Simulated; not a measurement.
# Unnamed-code run on HgS (F-43m, 2 atoms in the cell): self-consistent single point

Method: PBE, PAW files (plane waves; the unnamed code).

This input was run:

Unnamed-code input:
```yaml
# HgS
crystal:
  lattice:
    - [0.000000, 2.965804, 2.965804]
    - [2.965804, 0.000000, 2.965804]
    - [2.965804, 2.965804, 0.000000]
  atoms:
    - { symbol: Hg, position_ang: [0.000000, 0.000000, 0.000000] }
    - { symbol: S, position_ang: [1.482902, 1.482902, 1.482902] }
kpoints:
  mp_grid: { grid: [8, 8, 8] }
hamiltonian:
  xc: pbe
  pseudopotentials: { paw: { folder: ./paw }, kind: paw }
scf:
  occupations: { method: fermi_dirac, width: 0.1 }
output:
  forces: true
  eigenvalues: true
  stress: true
```

Output, abridged:

```
WARN basis.ecutwfc = 420 eV, the default
WARN dft: RAYON_NUM_THREADS=1 ignored (pool sized by the plan → 1); use --threads N
Pseudopotentials: kind: paw
Pseudopotential: Hg, paw, valence charge 20
Pseudopotential: S, paw, valence charge 6
Crystal: 2 atoms, lattice volume = 52.174 Å³
Basis set: ecut = 420 eV, 965 PW (Γ), exchange–correlation on 60×60×60 points (8 copies of the dense FFT grid, shifted against one another)
Bands: 17, of which v1, the nominal top of the filled ones, is band 13 counted from 1 (12 counted from 0)
Symmetry: 24 space group operations
Space group: F-43m (ITA 216), of the structure as read, at distance tolerance 3.7e-5 Å
k-points: 29 of 512 (time reversal used)
Initial density: superposition of atomic densities (chi_scale 0.1, normalization cell, long waves kept (reshape's long-wave potential 0.00 eV rms))
Initial wavefunctions: pseudopotential atomic-orbital guess
Eigensolver: davidson
Functional: x = pbe(κ = 0.804, μ = 0.2195149727645171), c = pbe(β = 0.06672455060314922)
SCF iter   1: F=—  HF=-14717.970686 eV  |F-HF|=—  |Δ(HF+E_count)|=         —  Δρ=2.34e-2  dr2=2.65e-1  ethr=3.10e-3  ⟨swp⟩=6.2  Hψ=2761  notcnv=0
all-band conjugate gradients solve this SCF's bands
preconditioner: auto → none
SCF iter   2: F=—  HF=-14717.922280 eV  |F-HF|=—  |Δ(HF+E_count)|=   4.84e-2  Δρ=1.17e-2  dr2=3.72e-2  ethr=1.02e-3  ⟨swp⟩=3.0  Hψ=965  notcnv=0
SCF iter   3: F=—  HF=-14717.919447 eV  |F-HF|=—  |Δ(HF+E_count)|=   2.83e-3  Δρ=5.28e-3  dr2=9.34e-3  ethr=1.43e-4  ⟨swp⟩=2.3  Hψ=782  notcnv=0
SCF iter   4: F=—  HF=-14717.919255 eV  |F-HF|=—  |Δ(HF+E_count)|=   1.92e-4  Δρ=1.08e-3  dr2=5.86e-4  ethr=3.59e-5  ⟨swp⟩=2.6  Hψ=876  notcnv=0
SCF iter   5: F=—  HF=-14717.919065 eV  |F-HF|=—  |Δ(HF+E_count)|=   1.89e-4  Δρ=2.28e-4  dr2=9.36e-6  ethr=2.25e-6  ⟨swp⟩=2.8  Hψ=1020  notcnv=0
SCF iter   6: F=—  HF=-14717.919068 eV  |F-HF|=—  |Δ(HF+E_count)|=   2.64e-6  Δρ=2.24e-5  dr2=1.53e-7  ethr=3.60e-8  ⟨swp⟩=2.0  Hψ=763  notcnv=0
SCF iter   7: F=-14717.919068 eV  HF=-14717.919068 eV  |F-HF|=6.85e-9  |Δ(HF+E_count)|=   8.98e-8  Δρ=4.18e-6  dr2=4.75e-9  ethr=3.85e-10  ⟨swp⟩=6.4  Hψ=2272  notcnv=0
SCF 1 converged in 7 iterations: F = -14717.919068 eV  dr2 = 4.75e-9
SCF converged after 7 iterations
Free energy (F): -14717.919068 eV
Harris-Foulkes:  -14717.919068 eV  (|F-HF|=6.85e-9)
Internal energy: -14717.917179 eV  (E = F + TS)
E sigma→0 (E₀):  -14717.918124 eV
Entropy (-TS):   -0.001889 eV (-0.944 meV/atom)
Fermi energy:    7.882711 eV
--- Per-component energies (eV) ---
  E_band       = -505.876243
  E_kinetic    = 679.399471
  E_local      = -3474.371607  (includes V_loc(G=0)·N_el)
  E_nonlocal   = 117.299038
  E_hartree    = 1483.150695
  E_xc         = -298.285656
  E_vxc        = -331.007791  (∫ρ·V_xc dr)
  E_paw        = -10565.096368  (= ΣΔE_a)
  E_vpaw       = -463.496808  (= ΣTr[D̂ρ^β])
  E_aug_tail   = 0.000505  (compensation charges beyond the density's cutoff)
  E_ewald      = -2660.013258
  E_smearing   = -0.001889  (= −TS)
  E_closure    = 0.000000  (closes the sum)
  Σ components = -14717.919068   (vs F -14717.919068, Δ=0.00e0)
--- Forces (eV/Å), atoms counted from 1 ---
  atom   1  Hg     0.00000000    -0.00000000    -0.00000000
  atom   2  S     -0.00000000    -0.00000000     0.00000000
  max |Σ_I F_I| component: 1.99e-16 eV/Å
--- Stress (GPa, compression-positive) ---
        1.644754      -0.000000      -0.000000
        0.000000       1.644754       0.000000
       -0.000000       0.000000       1.644754
  P = ⅓ Tr σ = 1.6448 GPa (16.448 kbar)
  The stress holds the Pulay correction. Without it, at fixed plane waves, as pw.x and ABINIT print it: P = 1.6099 GPa
--- Band table (eV; the first three rows and the last of 29) ---
  k-point 0: bands = ["-106.4812", "-54.8591", "-54.8591", "-54.8591", "-5.3072", "0.8251", "0.8251", "0.8251", "1.6571", "1.6571", "7.1705", "7.6714", "7.6714", "7.6714", "13.7370", "13.7370", "13.7370"]
  k-point 1: bands = ["-106.4812", "-54.8592", "-54.8591", "-54.8591", "-5.2374", "0.8540", "0.8593", "0.8593", "1.6548", "1.6548", "6.1807", "7.5314", "7.5314", "8.4336", "13.3411", "13.9316", "13.9316"]
  k-point 2: bands = ["-106.4812", "-54.8595", "-54.8592", "-54.8592", "-5.0644", "0.9350", "0.9350", "1.0049", "1.6630", "1.6630", "4.8058", "7.2080", "7.2080", "9.0451", "13.2752", "14.2871", "14.2871"]
  k-point 28: bands = ["-106.4812", "-54.8596", "-54.8596", "-54.8594", "-4.6450", "1.1479", "1.2720", "1.5596", "1.6020", "2.3549", "2.7400", "5.0708", "5.4916", "11.3715", "13.0095", "14.3950", "15.5908"]
```

The run converged in 7 iterations.

The starting cell comes from a database of computed structures (which also holds hypothetical and non-ambient phases and stackings), without a prior relaxation at this level. Its lattice was rescaled by a random factor within 2.5 % of one. Spin-orbit coupling is off. The unnamed code's pressure includes its estimate of the finite-basis (Pulay) stress. The run gives no clean gap (levels at the Fermi energy touch, overlap or are partly filled at this smearing), which alone does not show that the compound is a metal.
